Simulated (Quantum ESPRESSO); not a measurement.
Troubleshooting Quantum ESPRESSO: a failed run on a (001) slab of NiO (cut from a parent of space group no. 225; 12 atoms in the cell). The aim is a self-consistent single point with DFT, PBEsol, plane waves, PSlibrary PAW (PBE) pseudopotentials.

Cell that was meant: a = 2.9853 Å, b = 4.2218 Å, c = 22.4500 Å, α = 90.00°, β = 90.00°, γ = 135.00°.

Part of the input:

```fortran
O     0.0000000000    0.0000000000    0.4534520000
O     1.0000000000    0.5000000000    0.7327390000
O     0.0000000000    0.0000000000    0.6396440000
K_POINTS {gamma}
CELL_PARAMETERS {angstrom}
   2.9852630000     0.0000000000     0.0000000000
  -2.9852630000     2.9852630000     0.0000000000
```

Output, abridged:

```
     Self-consistent Calculation

     iteration #  1     ecut=    55.00 Ry     beta= 0.40

     negative rho (up, down):  1.584E-04 1.532E-04

     total energy              =   -1342.52903440 Ry
     estimated scf accuracy    <       4.46658985 Ry

     total magnetization       =    12.00 Bohr mag/cell
     absolute magnetization    =    12.02 Bohr mag/cell

     iteration #  2     ecut=    55.00 Ry     beta= 0.40

     total energy              =   -1335.22517616 Ry
     estimated scf accuracy    <     384.58133623 Ry

     total magnetization       =     9.70 Bohr mag/cell
   [... lines left out ...]

     total energy              =   -1344.35843424 Ry
     estimated scf accuracy    <       0.00000004 Ry

     total magnetization       =    12.00 Bohr mag/cell
     absolute magnetization    =    12.13 Bohr mag/cell

     iteration #100     ecut=    55.00 Ry     beta= 0.40

     negative rho (up, down):  2.614E-04 1.429E-04

     total energy              =   -1344.35843424 Ry
     estimated scf accuracy    <       0.00000048 Ry

     total magnetization       =    12.00 Bohr mag/cell
     absolute magnetization    =    12.13 Bohr mag/cell
     End of self-consistent calculation

     convergence NOT achieved after 100 iterations: stopping

   JOB DONE.
```

Q: What caused this, and what should be changed?

A: The fault is a single k-point for a small cell that comes out metallic in the ferromagnetic state run here, with PBEsol and no Hubbard U. One k-point cannot sample the Fermi surface of a small cell. To fix it, use a converged k-point mesh. The run ended unconverged after 100 iterations.

An input that runs soundly differs in these lines (not the only fix; some lines may just follow from the change or write a value another way):
```diff
-K_POINTS {gamma}
+K_POINTS {automatic}
+7 7 1  0 0 0
```

With that input, the run converged in 32 iterations: free energy E − TS -18305.7885 eV; Fermi level (on the code's own zero) 4.20 eV; pressure averaged over the cell with its vacuum -8.58 GPa; largest force (vector length) 0.622 eV/Å; size of the cell's spin moment 9.14 μB (DFT, PBEsol, plane waves, PSlibrary PAW (PBE) pseudopotentials).

On the sound input: the starting cell has typed, rounded lattice constants, without a prior relaxation at this level. The slab is cut from that crystal, and its faces are unrelaxed. Its lattice was rescaled in the plane by a random factor within 2.5 % of one. The magnetic order is ferromagnetic, as reached from a start with all Ni moments parallel; others were not searched systematically. Real bulk NiO is an antiferromagnetic insulator, so the metallic state and the moment here don't describe its ground state.
